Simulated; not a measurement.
Functionals compared on the (0001) surface of wurtzite AlN, Al-terminated, H on every top atom (bottom of the slab: 3 H on 4 bottom sites), in the program (plane waves, PAW). The structure was relaxed with PBE; the other rows are single points on it. Cutoff 420 eV (500 eV for r2SCAN).

Set-up: 47 atoms, 13.3 Å thick at the start with caps and adatoms (thin: gaps and levels are the slab's own); mesh 4x4x1; 0.025 eV smearing; dipole correction on; 8 atoms held, the rest relaxed; symmetry of the start imposed; spin-polarised, ending with about 1.0 μB a cell, a value that depends on the mesh; orders that need a larger cell were not tried, no spin-orbit, no U. The slab shows no gap over 0.04 eV on its mesh. It is one candidate, not shown to be the stable structure of the face. These notes are the PBE run's. r2SCAN: The program's check for a lower electronic state was not made.

| functional | work function of the top face (eV) | rough cost of the single point |
|---|---|---|
| PBE | 7.67 | – |
| r2SCAN | 7.91 | very roughly 8 core-minutes |

The program is a quantum-chemistry and plane-wave code.
